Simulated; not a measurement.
Substrate model: beta-cristobalite SiO2(100) with geminal silanols, 2x2 cell, lowest Si atoms H-capped and held; cell 10.3 x 10.3 Å; in-plane lattice constant set by hand; about 5 Å thick over the host's atoms, 20 atoms held. Computed with PBE-D3(BJ) (plane waves to 420 eV, PAW). k mesh 1 x 1 x 1. The slab states were run without spin polarisation. Slab thickness, cell and mesh are as stated and are not converged limits. No zero-point or entropy terms are included. Each state was relaxed from one prepared geometry.

End state of this step: HCl replaces an OH group, which becomes water. Atoms near the product:

```
atom    x (Å)   y (Å)  z (Å)
------  -----  ------  -----
Si(2)   5.267   0.307  5.731
Si(3)   5.876   5.330  5.612
O(13)   0.539   1.695  4.896
O(16)   5.753   1.500  4.734
O(18)   5.027   4.099  4.962
O(36)   1.469  -0.048  6.578
H(37)   1.302  -0.617  7.344
O(40)   2.032   5.035  5.907
H(41)   2.304   4.302  6.529
O(44)   3.981   0.778  6.613
H(45)   3.075   0.383  6.490
O(50)   2.960   3.218  7.638
H(51)   3.373   2.404  7.272
Cl(a0)  5.172   5.721  7.503
H(a1)   3.709   3.749  7.959
```

Q: What energy does it take to move H2O into the gas, one a cell, with the surface relaxed behind it, and what are its closest contacts before it leaves?

A: 0.66 eV. Its closest contacts to the rest of the cell: O(50)...H(41) 1.68 Å, H(51)...O(44) 1.86 Å, H(a1)...H(41) 2.08 Å.

The cristobalite slab is an idealised model of a hydroxylated silica surface, not a relaxed bulk phase.
